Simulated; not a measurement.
An unnamed-code run: HfSiO4; PBE (unnamed code, PAW, spin-orbit coupling left out), earlier PAW set.

Input:

Unnamed-code input:
```yaml
crystal:
  lattice:
    - [-3.3232212381, 3.3232212381, 3.0072907218]
    - [3.3232212381, -3.3232212381, 3.0072907218]
    - [3.3232212381, 3.3232212381, -3.0072907218]
  atoms:
    - { symbol: O, position: [0.1347268624, 0.3189070136, 0.8158198488] }
    - { symbol: O, position: [0.6152731377, 0.9310929864, 0.6841801512] }
    - { symbol: O, position: [0.2469128352, 0.9310929864, 0.3158198488] }
    - { symbol: O, position: [0.5030871648, 0.3189070136, 0.1841801512] }
    - { symbol: O, position: [0.6810929864, 0.8652731377, 0.1841801512] }
    - { symbol: O, position: [0.0689070136, 0.7530871648, 0.6841801512] }
    - { symbol: O, position: [0.0689070136, 0.3847268623, 0.3158198488] }
    - { symbol: O, position: [0.6810929864, 0.4969128352, 0.8158198488] }
    - { symbol: Si, position: [0.5, 0.5, 0] }
    - { symbol: Si, position: [0.25, 0.75, 0.5] }
    - { symbol: Hf, position: [0.75, 0.25, 0.5] }
    - { symbol: Hf, position: [0, 0, 0] }
basis: { ecutwfc: 420, ecutrho_ratio: 4, xc_grid: 2, fft_grid_basis: typed }
kpoints: { mp_grid: { grid: [6, 6, 6] } }
hamiltonian:
  xc: pbe
  dispersion: none
  pseudopotentials: { paw: { folder: ./paw }, kind: paw }
scf: { occupations: { method: fermi_dirac, width: 0.05 }, convergence: { dr2_threshold: 0.0000000012 } }
output: { forces: true, stress: true }
checkpoint: { write: state.ck, write_every: 1000 }
```

Output:

```
WARN dft: RAYON_NUM_THREADS=1 ignored (pool sized by the plan → 1); use --threads N
Pseudopotentials: kind: paw
Pseudopotential: O, paw, valence charge 6
Pseudopotential: Si, paw, valence charge 4
Pseudopotential: Hf, paw, valence charge 26
Functional definition: PBE
Crystal: 12 atoms, lattice volume = 132.848 Å³
Basis set: ecut = 420 eV, 2547 PW (Γ), exchange–correlation on 80×80×80 points (8 copies of the dense FFT grid, shifted against one another)
Bands: 66, of which v1, the nominal top of the filled ones, is band 54 counted from 1 (53 counted from 0)
Symmetry: 16 space group operations
Space group: I41/amd (ITA 141), of the structure as read, at distance tolerance 5.1e-5 Å
k-points: 30 of 216
Initial density: superposition of atomic densities (chi_scale 0.1, normalization cell, long waves kept (reshape's long-wave potential 0.03 eV rms))
Initial wavefunctions: pseudopotential atomic-orbital guess
Eigensolver: davidson
Functional: x = pbe(κ = 0.804, μ = 0.2195149727645171), c = pbe(β = 0.06672455060314922)
SCF iter   1: F=—  HF=-37280.890412 eV  |F-HF|=—  |Δ(HF+E_count)|=         —  Δρ=1.09e-1  dr2=2.34e1  ethr=3.10e-3  ⟨swp⟩=6.0  Hψ=7446  notcnv=0
all-band conjugate gradients solve this SCF's bands
preconditioner: auto → Resta (q_TF=auto, 2.636 Å⁻¹)
SCF iter   2: F=—  HF=-37275.350585 eV  |F-HF|=—  |Δ(HF+E_count)|=    5.54e0  Δρ=5.20e-2  dr2=5.86e0  ethr=3.10e-3  ⟨swp⟩=3.0  Hψ=4280  notcnv=0  defer=170
SCF iter   3: F=—  HF=-37273.820355 eV  |F-HF|=—  |Δ(HF+E_count)|=    1.53e0  Δρ=1.76e-2  dr2=6.27e-1  ethr=3.10e-3  ⟨swp⟩=3.1  Hψ=3432  notcnv=0  defer=168
SCF iter   4: F=—  HF=-37273.430503 eV  |F-HF|=—  |Δ(HF+E_count)|=   3.90e-1  Δρ=1.07e-2  dr2=1.13e-1  ethr=5.81e-4  ⟨swp⟩=3.6  Hψ=4059  notcnv=0  defer=153
SCF iter   5: F=—  HF=-37273.467594 eV  |F-HF|=—  |Δ(HF+E_count)|=   3.71e-2  Δρ=2.01e-3  dr2=5.71e-3  ethr=1.05e-4  ⟨swp⟩=2.8  Hψ=3837  notcnv=0  defer=142
SCF iter   6: F=—  HF=-37273.469320 eV  |F-HF|=—  |Δ(HF+E_count)|=   1.73e-3  Δρ=8.97e-4  dr2=9.58e-4  ethr=5.28e-6  ⟨swp⟩=2.6  Hψ=3712  notcnv=0  defer=116
SCF iter   7: F=—  HF=-37273.469926 eV  |F-HF|=—  |Δ(HF+E_count)|=   6.06e-4  Δρ=4.14e-4  dr2=1.98e-4  ethr=8.87e-7  ⟨swp⟩=2.0  Hψ=3239  notcnv=0  defer=116
SCF iter   8: F=—  HF=-37273.469934 eV  |F-HF|=—  |Δ(HF+E_count)|=   8.03e-6  Δρ=4.75e-5  dr2=3.07e-6  ethr=1.84e-7  ⟨swp⟩=2.0  Hψ=3480  notcnv=0  defer=116
SCF iter   9: F=—  HF=-37273.469897 eV  |F-HF|=—  |Δ(HF+E_count)|=   3.69e-5  Δρ=1.13e-5  dr2=2.08e-7  ethr=2.84e-9  ⟨swp⟩=2.0  Hψ=3570  notcnv=0  defer=116
SCF iter  10: F=—  HF=-37273.469897 eV  |F-HF|=—  |Δ(HF+E_count)|=   2.31e-7  Δρ=2.17e-6  dr2=7.07e-9  ethr=1.93e-10  ⟨swp⟩=2.0  Hψ=3240  notcnv=0  defer=116
SCF iter  11: F=-37273.469897 eV  HF=-37273.469897 eV  |F-HF|=5.89e-10  |Δ(HF+E_count)|=   1.19e-8  Δρ=5.15e-7  dr2=4.29e-10  ethr=1.11e-12  ⟨swp⟩=4.7  Hψ=7080  notcnv=0
SCF 1 converged in 11 iterations: F = -37273.469897 eV  dr2 = 4.29e-10
SCF converged after 11 iterations
Free energy (F): -37273.469897 eV
Harris-Foulkes:  -37273.469897 eV  (|F-HF|=5.89e-10)
Internal energy: -37273.469897 eV  (E = F + TS)
E sigma→0 (E₀):  -37273.469897 eV
Fermi energy:    11.622486 eV
--- Per-component energies (eV) ---
  E_band       = -325.833741
  E_kinetic    = 2255.907065
  E_local      = -18614.454258  (includes V_loc(G=0)·N_el)
  E_nonlocal   = 590.780933
  E_hartree    = 8628.791374
  E_xc         = -1220.468813
  E_vxc        = -1338.604637  (∫ρ·V_xc dr)
  E_paw        = -17726.967825  (= ΣΔE_a)
  E_vpaw       = -477.051719  (= ΣTr[D̂ρ^β])
  E_aug_tail   = 0.006537  (compensation charges beyond the density's cutoff)
  E_ewald      = -11187.064910
  E_smearing   = -0.000000  (= −TS)
  E_closure    = 0.000000  (closes the sum)
  Σ components = -37273.469897   (vs F -37273.469897, Δ=0.00e0)
  [band-id]    e_kinetic+e_local+e_nonlocal+2·e_hartree+e_vxc+e_vpaw+e_augmentation_tail = -325.833331   (vs E_band -325.833741, Δ=4.10e-4)
--- Forces (eV/Å), atoms counted from 1 ---
  atom   1  O      0.00000000    -0.00000944    -0.00010390
  atom   2  O      0.00000000     0.00000944     0.00010390
  atom   3  O      0.00000000    -0.00000944     0.00010390
  atom   4  O      0.00000000     0.00000944    -0.00010390
  atom   5  O      0.00000944    -0.00000000     0.00010390
  atom   6  O      0.00000944    -0.00000000    -0.00010390
  atom   7  O     -0.00000944    -0.00000000    -0.00010390
  atom   8  O     -0.00000944    -0.00000000     0.00010390
  atom   9  Si     0.00000000    -0.00000000     0.00000000
  atom  10  Si     0.00000000     0.00000000     0.00000000
  atom  11  Hf    -0.00000000     0.00000000     0.00000000
  atom  12  Hf    -0.00000000     0.00000000     0.00000000
  max |Σ_I F_I| component: 1.95e-18 eV/Å
--- Stress (GPa, compression-positive) ---
        0.006647       0.000000       0.000000
        0.000000       0.006647       0.000000
        0.000000       0.000000       0.003635
  P = ⅓ Tr σ = 0.0056 GPa (0.056 kbar)
  The stress holds the Pulay correction. Without it, at fixed plane waves, as pw.x and ABINIT print it: P = -0.4479 GPa
  The stress includes an estimate of the error left by incomplete SCF convergence (largest component -0.0001 GPa).
--- Band table ---
  band table: none
```

With Hf present, leaving out spin-orbit coupling can change the band edges. Stability against distortions was not tested. The cell is HfSiO4 (space group I4_1/amd, No. 141).
